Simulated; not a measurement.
# TaC under a change: Ta on a C site (antisite), symmetric start

Take an 8-atom supercell of TaC in the rock salt structure (space group Fm-3m, No. 225; a = 4.462 Å) at its relaxed geometry as the base.

Modification: one C atom is replaced by Ta, atoms relaxed at fixed cell.

Method: Kohn–Sham DFT with the r2SCAN functional, run with PAW and 500 eV plane waves, no spin-orbit coupling. Γ-centred 8×8×8 mesh, Fermi–Dirac width 0.05 eV.

The pressure increases by 76.14 GPa, from -0.1 GPa to 76.1 GPa and the mean distance from the defect site to its nearest host atoms is still 2.23 Å.

Final structure:

```xyz
8
Lattice="-4.4623 0.0000 0.0000 0.0000 0.0000 4.4623 0.0000 4.4623 0.0000" Properties=species:S:1:pos:R:3 pbc="T T T"
Ta     0.0000     0.0000     0.0000
C     -2.2312     2.2312     0.0000
C     -2.2312     0.0000     2.2312
C      0.0000     2.2312     2.2312
Ta    -2.2312     2.2312     2.2312
Ta     0.0000     0.0000     2.2312
Ta     0.0000     2.2312     0.0000
Ta    -2.2312     0.0000     0.0000
```

Cost of the whole job for the changed cell (relaxation, final SCF and bands): about 19 core-seconds (a rough figure).

The cell is small, so the values are those of an ordered compound at a high defect concentration; dilute-limit values will differ. The defect started on the symmetric site and kept its symmetry, so it may sit on a saddle. The final runs are not spin-polarised. An odd electron count without spin: Ta5C3 and TaC. The defect cell is not spin-polarised.
